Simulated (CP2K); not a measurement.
**Several settings converged on Bi (R-3m, 2 atoms in the cell)**

```yaml
crystal:
  lattice:
    - [4.72281, 0.00000, 0.00000]
    - [2.55292, 3.97336, 0.00000]
    - [2.55292, 1.39418, 3.72073]
  atoms:
    - { symbol: Bi, position: [0.23824, 0.23824, 0.23824] }
    - { symbol: Bi, position: [0.76600, 0.76600, 0.76600] }
```

Base method: PBEsol, GPW, DZVP-MOLOPT-SR-GTH basis, GTH-PBE potentials (GTH_POTENTIALS) (CP2K).

Base settings: CUTOFF = 400 Ry; REL_CUTOFF = 50 Ry; SMEAR/METHOD = GAUSSIAN; SIGMA = 0.1 eV; KPOINTS/SCHEME = MONKHORST-PACK 3 3 3; XC_FUNCTIONAL = PBE:PBESOL; Bi/BASIS_SET = DZVP-MOLOPT-SR-GTH; Bi/POTENTIAL = GTH-PBE-q5; METHOD = GPW; EPS_DEFAULT = 1e-10.

**The setting basis**

Level: DFT PBEsol, GPW. The SR-GTH sets run with the GTH-PBE potential from GTH_POTENTIALS, the PBE-GTH-q5 sets with the one from POTENTIAL_UZH. Differences between the two families therefore mix basis and potential.

Moved along: ADDED_MOS, Bi/BASIS_SET, the potential file.

The second cell is the first with its lattice scaled by 0.98.

The mesh stays at the base's, so the ladder's end is converged at best in this setting alone.

The sets are ordered by size and need not be nested.

Bismuth is a semimetal. The gap in the table is an artefact of the coarse 3 × 3 × 3 mesh, which misses the points where the bands overlap in energy.

Only quantities that move along the ladder and can be compared are tabulated.

| basis (functions) | energy of the compressed cell less the first (meV/atom) | pressure (GPa) | largest difference of a force vector from the last step's (eV/Å) | gap on the mesh (eV) |
|---|---|---|---|---|
| SZV-MOLOPT-SR-GTH (8) | 72.48 | 3.51 | 0.043 | 1.779 |
| DZVP-MOLOPT-PBE-GTH-q5 (26) | 46.94 | 1.77 | 0.015 | 1.423 |
| DZVP-MOLOPT-SR-GTH (26) | 36.79 | 1.06 | 0.090 | 1.356 |
| TZVP-MOLOPT-PBE-GTH-q5 (34) | 42.98 | 1.49 | 0.011 | 1.415 |
| TZVP-MOLOPT-SR-GTH (34) | 33.92 | 0.87 | 0.092 | 1.344 |
| TZV2P-MOLOPT-SR-GTH (44) | 33.61 | 0.84 | 0.091 | 1.337 |
| TZV2P-MOLOPT-PBE-GTH-q5 (58) | 38.69 | 1.18 | 0.000 | 1.391 |

Coarsest basis (functions) that holds the forces within 0.02 eV/Å: not settled: the last two steps differ by 0.091 eV/Å, over half the tolerance, but they also use different potentials, so the ladder does not show it.

Coarsest basis (functions) that holds the gap on the mesh within 0.02 eV: not settled: the last two steps differ by 0.053 eV, over half the tolerance, but they also use different potentials, so the ladder does not show it.

Coarsest basis (functions) that holds the pressure within 1 GPa of the last step, with all finer ones: DZVP-MOLOPT-PBE-GTH-q5 (26); the step before is off by 2.3 GPa.

**The setting rel cutoff**

The mesh stays at the base's, so the ladder's end is converged at best in this setting alone.

Only quantities that move along the ladder and can be compared are tabulated.

| REL_CUTOFF | free energy less the last step's (meV/atom) | largest difference of a force vector from the last step's (eV/Å) |
|---|---|---|
| 10 Ry | -4.61 | 0.018 |
| 20 Ry | -0.24 | 0.000 |
| 30 Ry | -0.02 | 0.000 |
| 100 Ry | 0.00 | 0.000 |

Coarsest REL_CUTOFF that holds the forces within 0.005 eV/Å of the last step, with all finer ones: 20 Ry; the step before is off by 0.018 eV/Å.

Coarsest REL_CUTOFF that holds the free energy within 1 meV/atom of the last step, with all finer ones: 20 Ry; the step before is off by 4.6 meV/atom.

On the base run: the starting cell has typed, rounded lattice constants, without a prior relaxation at this level. Its lattice was rescaled by up to half a per cent. One atom was moved a little off its site on purpose. Spin-orbit coupling is off. Values carry the incompleteness of an atom-centred basis. The potentials were made for another functional than the one used.

Left out of this page: 3 runs of the series outside the window shown, repeating another row's setting, or not comparable.
